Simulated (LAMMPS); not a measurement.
Atomistic model of a symmetric tilt boundary about [1-10] in Al (fcc), boundary plane (552) of one grain on (-5-52) of the other.

All values are model results, not measurements: classical force field (static), pair style eam/fs, file AlFe_mm.eam.fs, run in LAMMPS.

The boundary energy (lowest found) comes out as 0.489 J/m² and the excess volume is 0.35 Å. The Σ is 27 and the rotation about the axis is 148.4 °. The disorientation (full cubic symmetry) is 31.59 °. The largest excess energy of an atom is 0.20 eV and the lattice constant at 0 K is 4.033 Å. The strongest segregation energy of Fe (against a site inside a grain; negative favours the boundary) is -0.24 eV. Fe was tried only at the sites nearest the boundary plane; the share of these that bind it by over 0.05 eV is 13 % and the cost is around 110 core-seconds (rough).

Potential: file AlFe_mm.eam.fs of the LAMMPS distribution; its header cites Mendelev, Srolovitz, Ackland and Han, J Mater Res 20, 208-218 (2005).

Caution: the potential EAM-type AlFe_mm.eam.fs is made for dilute Fe in Al. Caution: the lowest energy was reached by 1 of 31 starts, so a lower structure may have been missed.
